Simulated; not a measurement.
Starting geometry of a relaxation of a model of amorphous carbon (C100), as a machine-learned potential (CHGNet) and a short ab initio anneal left it, thermal displacements included (the thermostat lags, so the frame can be far hotter than the set 300 K). It is a model cell: composition and starting density were chosen by hand, and all elements were melted together.

```yaml
crystal:
  lattice:
    - [9.32721, 0.00000, 0.00000]
    - [0.00000, 9.32721, 0.00000]
    - [0.00000, 0.00000, 9.32721]
  atoms:
    - { symbol: C, position: [0.66727, 0.16240, 0.92569] }
    - { symbol: C, position: [0.38952, 0.35976, 0.85781] }
    - { symbol: C, position: [0.32787, 0.90160, 0.76022] }
    - { symbol: C, position: [0.28842, 0.17372, 0.66562] }
    - { symbol: C, position: [0.13056, 0.96067, 0.03182] }
    - { symbol: C, position: [0.03618, 0.40792, 0.26785] }
    - { symbol: C, position: [0.39786, 0.63016, 0.54396] }
    - { symbol: C, position: [0.05541, 0.65396, 0.53665] }
    - { symbol: C, position: [0.15552, 0.88459, 0.27202] }
    - { symbol: C, position: [0.35233, 0.78503, 0.86473] }
    - { symbol: C, position: [0.95432, 0.70860, 0.44705] }
    - { symbol: C, position: [0.59924, 0.11121, 0.06373] }
    - { symbol: C, position: [0.67144, 0.15461, 0.50730] }
    - { symbol: C, position: [0.58031, 0.95448, 0.07570] }
    - { symbol: C, position: [0.23236, 0.82945, 0.64783] }
    - { symbol: C, position: [0.38740, 0.24050, 0.19587] }
    - { symbol: C, position: [0.77370, 0.23736, 0.55490] }
    - { symbol: C, position: [0.97487, 0.88130, 0.43715] }
    - { symbol: C, position: [0.86226, 0.84693, 0.99820] }
    - { symbol: C, position: [0.26791, 0.05252, 0.08518] }
    - { symbol: C, position: [0.07373, 0.05524, 0.66299] }
    - { symbol: C, position: [0.31656, 0.66282, 0.14745] }
    - { symbol: C, position: [0.86762, 0.93736, 0.51790] }
    - { symbol: C, position: [0.52044, 0.58985, 0.80537] }
    - { symbol: C, position: [0.93452, 0.82853, 0.12140] }
    - { symbol: C, position: [0.72777, 0.39251, 0.59132] }
    - { symbol: C, position: [0.83744, 0.75358, 0.20763] }
    - { symbol: C, position: [0.68114, 0.40656, 0.29361] }
    - { symbol: C, position: [0.67257, 0.50724, 0.40917] }
    - { symbol: C, position: [0.44317, 0.99247, 0.52631] }
    - { symbol: C, position: [0.11870, 0.52155, 0.03975] }
    - { symbol: C, position: [0.47565, 0.34570, 0.46580] }
    - { symbol: C, position: [0.30211, 0.19632, 0.06155] }
    - { symbol: C, position: [0.03410, 0.26723, 0.54052] }
    - { symbol: C, position: [0.40241, 0.87525, 0.44766] }
    - { symbol: C, position: [0.56840, 0.02248, 0.71835] }
    - { symbol: C, position: [0.07017, 0.88970, 0.14383] }
    - { symbol: C, position: [0.13807, 0.17715, 0.58839] }
    - { symbol: C, position: [0.47577, 0.53222, 0.65938] }
    - { symbol: C, position: [0.28095, 0.54344, 0.46774] }
    - { symbol: C, position: [0.35819, 0.43159, 0.39808] }
    - { symbol: C, position: [0.00118, 0.47479, 0.13772] }
    - { symbol: C, position: [0.71234, 0.65463, 0.40471] }
    - { symbol: C, position: [0.69116, 0.57282, 0.78771] }
    - { symbol: C, position: [0.20298, 0.20842, 0.82741] }
    - { symbol: C, position: [0.39651, 0.28320, 0.61690] }
    - { symbol: C, position: [0.48571, 0.74660, 0.52002] }
    - { symbol: C, position: [0.23622, 0.67350, 0.89447] }
    - { symbol: C, position: [0.12929, 0.52073, 0.47341] }
    - { symbol: C, position: [0.51255, 0.73363, 0.87502] }
    - { symbol: C, position: [0.86246, 0.69260, 0.34366] }
    - { symbol: C, position: [0.60200, 0.82826, 0.94564] }
    - { symbol: C, position: [0.62477, 0.40043, 0.13681] }
    - { symbol: C, position: [0.73890, 0.29321, 0.92762] }
    - { symbol: C, position: [0.53461, 0.85494, 0.20064] }
    - { symbol: C, position: [0.34139, 0.13559, 0.30154] }
    - { symbol: C, position: [0.15197, 0.31961, 0.30388] }
    - { symbol: C, position: [0.07837, 0.34045, 0.81881] }
    - { symbol: C, position: [0.13036, 0.90034, 0.41466] }
    - { symbol: C, position: [0.95841, 0.30431, 0.75918] }
    - { symbol: C, position: [0.63057, 0.26410, 0.30960] }
    - { symbol: C, position: [0.52443, 0.49903, 0.06995] }
    - { symbol: C, position: [0.59416, 0.72352, 0.19094] }
    - { symbol: C, position: [0.12669, 0.71181, 0.65901] }
    - { symbol: C, position: [0.31954, 0.23541, 0.92222] }
    - { symbol: C, position: [0.24394, 0.87286, 0.51057] }
    - { symbol: C, position: [0.74779, 0.38085, 0.05552] }
    - { symbol: C, position: [0.82649, 0.98006, 0.75436] }
    - { symbol: C, position: [0.82808, 0.37963, 0.80335] }
    - { symbol: C, position: [0.04947, 0.39306, 0.43117] }
    - { symbol: C, position: [0.06157, 0.49912, 0.88109] }
    - { symbol: C, position: [0.64586, 0.73768, 0.52305] }
    - { symbol: C, position: [0.67838, 0.06725, 0.80448] }
    - { symbol: C, position: [0.42354, 0.11800, 0.42761] }
    - { symbol: C, position: [0.14312, 0.61443, 0.79954] }
    - { symbol: C, position: [0.73401, 0.69717, 0.12435] }
    - { symbol: C, position: [0.40316, 0.88849, 0.27641] }
    - { symbol: C, position: [0.28531, 0.78350, 0.23149] }
    - { symbol: C, position: [0.29601, 0.35014, 0.28321] }
    - { symbol: C, position: [0.41550, 0.39774, 0.71544] }
    - { symbol: C, position: [0.89751, 0.20187, 0.61850] }
    - { symbol: C, position: [0.74646, 0.76414, 0.99412] }
    - { symbol: C, position: [0.90302, 0.50796, 0.89699] }
    - { symbol: C, position: [0.29861, 0.99760, 0.22856] }
    - { symbol: C, position: [0.23650, 0.59764, 0.03188] }
    - { symbol: C, position: [0.75083, 0.45624, 0.71897] }
    - { symbol: C, position: [0.90680, 0.93894, 0.88721] }
    - { symbol: C, position: [0.61588, 0.98775, 0.56266] }
    - { symbol: C, position: [0.79106, 0.64501, 0.87097] }
    - { symbol: C, position: [0.09687, 0.08242, 0.81457] }
    - { symbol: C, position: [0.58105, 0.45481, 0.52184] }
    - { symbol: C, position: [0.40174, 0.01535, 0.68858] }
    - { symbol: C, position: [0.71088, 0.88105, 0.53176] }
    - { symbol: C, position: [0.91005, 0.03448, 0.63847] }
    - { symbol: C, position: [0.46661, 0.61302, 0.14622] }
    - { symbol: C, position: [0.47930, 0.47366, 0.92286] }
    - { symbol: C, position: [0.55119, 0.21649, 0.16567] }
    - { symbol: C, position: [0.03814, 0.99777, 0.92416] }
    - { symbol: C, position: [0.55487, 0.21436, 0.41583] }
    - { symbol: C, position: [0.87527, 0.46172, 0.05921] }
```

Method: PBE-D3(BJ), scalar-relativistic without spin-orbit coupling (plane waves to 420 eV, PAW). Sampling: one k-point at (1/4, 1/4, 1/4); Fermi-Dirac width 0.05 eV; no spin polarisation. The cell may change its volume, not its shape.

Bonds are counted up to C-C 1.80 Å.

What does the relaxation do?

The energy falls by 264 meV/atom in 17 steps, and the largest force component goes from 8.95 to 0.017 eV/Å. The calculation finished and met its thresholds. The volume changes by +3.8 %, to 842.0 Å³ (the energy change holds a step of up to some meV/atom where a fresh plane-wave basis is taken at the new cell). Stress components of up to 5.4 GPa stay. Mean coordination at one set of cut-offs (metal atoms count anions alone where O, N, F or Cl are present): C 3.20 to 3.22.

Which 6 atoms move most, and how (Å, apart from the cell's own change and a common shift)?


```json
[
 {"atom": "C4", "dx": "-0.31", "dy": "0.55", "dz": "-0.18"},
 {"atom": "C92", "dx": "0.34", "dy": "-0.47", "dz": "-0.08"},
 {"atom": "C26", "dx": "-0.34", "dy": "-0.08", "dz": "0.25"},
 {"atom": "C68", "dx": "0.04", "dy": "0.35", "dz": "0.22"},
 {"atom": "C46", "dx": "-0.26", "dy": "0.30", "dz": "0.02"},
 {"atom": "C3", "dx": "0.03", "dy": "-0.32", "dz": "-0.22"}
]
```
